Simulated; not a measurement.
A computed series for Na2S: response to strain

The reference is Na$_{2}$S in the anti-fluorite structure (space group Fm-3m, No. 225; a = 6.568 Å). Axes: x, y, z lie along the cube axes.

Strains are applied to the cell and any free atomic positions relax; under biaxial strain the out-of-plane vector relaxes too.

The values are results of Kohn–Sham DFT with the PBE functional, run with PAW and 420 eV plane waves, no SOC, not measurements.

Notes on the quantities. pressure: mean of the normal stresses, compression positive; energy relative to the base: free energy F.

```json
[
 {"variant": "base", "pressure": "0.00 GPa", "energy relative to the base": "0 meV/atom", "ratio −ε⊥/ε∥": "–", "band gap": "2.45 eV"},
 {"variant": "biaxial strain −2.50 %, plane normal [111], relaxed out of plane", "pressure": "1.05 GPa", "energy relative to the base": "+5.6 meV/atom", "ratio −ε⊥/ε∥": "0.67", "band gap": "2.51 eV"},
 {"variant": "biaxial strain −2.08 %, plane normal [111], relaxed out of plane", "pressure": "0.86 GPa", "energy relative to the base": "+3.8 meV/atom", "ratio −ε⊥/ε∥": "0.67", "band gap": "2.50 eV"},
 {"variant": "biaxial strain −1.25 %, plane normal [111], relaxed out of plane", "pressure": "___", "energy relative to the base": "___", "ratio −ε⊥/ε∥": "___", "band gap": "___"},
 {"variant": "biaxial strain −0.42 %, plane normal [111], relaxed out of plane", "pressure": "0.17 GPa", "energy relative to the base": "+0.2 meV/atom", "ratio −ε⊥/ε∥": "–", "band gap": "2.46 eV"},
 {"variant": "biaxial strain +0.42 %, plane normal [111], relaxed out of plane", "pressure": "-0.16 GPa", "energy relative to the base": "+0.1 meV/atom", "ratio −ε⊥/ε∥": "–", "band gap": "2.42 eV"},
 {"variant": "biaxial strain +0.83 %, plane normal [111], relaxed out of plane", "pressure": "-0.31 GPa", "energy relative to the base": "+0.6 meV/atom", "ratio −ε⊥/ε∥": "0.62", "band gap": "2.39 eV"},
 {"variant": "biaxial strain +1.25 %, plane normal [111], relaxed out of plane", "pressure": "-0.45 GPa", "energy relative to the base": "+1.3 meV/atom", "ratio −ε⊥/ε∥": "0.63", "band gap": "2.36 eV"},
 {"variant": "biaxial strain +1.67 %, plane normal [111], relaxed out of plane", "pressure": "-0.59 GPa", "energy relative to the base": "+2.3 meV/atom", "ratio −ε⊥/ε∥": "0.63", "band gap": "2.33 eV"},
 {"variant": "biaxial strain +2.08 %, plane normal [111], relaxed out of plane", "pressure": "-0.73 GPa", "energy relative to the base": "+3.5 meV/atom", "ratio −ε⊥/ε∥": "0.63", "band gap": "2.30 eV"}
]
```

### Question
Some entries are withheld; estimate them.

### Answer

- biaxial strain −1.25 %, plane normal [111], relaxed out of plane, pressure: 0.51 GPa
- biaxial strain −1.25 %, plane normal [111], relaxed out of plane, energy relative to the base: +1.4 meV/atom
- biaxial strain −1.25 %, plane normal [111], relaxed out of plane, ratio −ε⊥/ε∥: 0.65
- biaxial strain −1.25 %, plane normal [111], relaxed out of plane, band gap: 2.48 eV

Whether these cells are dynamically stable was not tested.
